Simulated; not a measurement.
**CaAlSiH: pressure series**

Base system: CaAlSiH (space group P3m1, No. 156; a cell from a computed database, its experimental status unchecked).

```
CaAlSiH
1.0
    4.14289     0.00000     0.00000
   -2.07145     3.58785     0.00000
    0.00000     0.00000     4.69975
Ca Al Si H
1 1 1 1
Cartesian
  0.00000   0.00000   4.69854
  2.07145   1.19595   2.14849
  0.00000   2.39190   2.65960
  2.07145   1.19595   0.39433
```

Cell and atoms are relaxed at each pressure.

Levels (PAW): PBE (420 eV, without spin-orbit coupling); r2SCAN (500 eV, without spin-orbit coupling).

The base cell above is that of PBE; each level relaxes its own structures.

| case | lattice parameter a, PBE | lattice parameter a, r2SCAN |
|---|---|---|
| pressure −2 GPa | 417.4 pm | 415.7 pm |
| pressure −1 GPa | 415.8 pm | 414.1 pm |
| pressure 0.3 GPa | 413.9 pm | 412.2 pm |
| pressure 0.7 GPa | 413.3 pm | 411.6 pm |
| pressure 1.5 GPa | 412.3 pm | 410.6 pm |
| pressure 3 GPa | 410.7 pm | 408.9 pm |
| pressure 5 GPa | 409.1 pm | 407.0 pm |
| pressure 7.5 GPa | 408.2 pm | 405.4 pm |

PBE lies above r2SCAN in every row, by 1.7 pm to 2.8 pm. They put the cases in the same order.

Load acts through the strain it causes; cell and atoms are relaxed under it. Whether these cells are dynamically stable was not tested. Competing high-pressure phases were not computed.
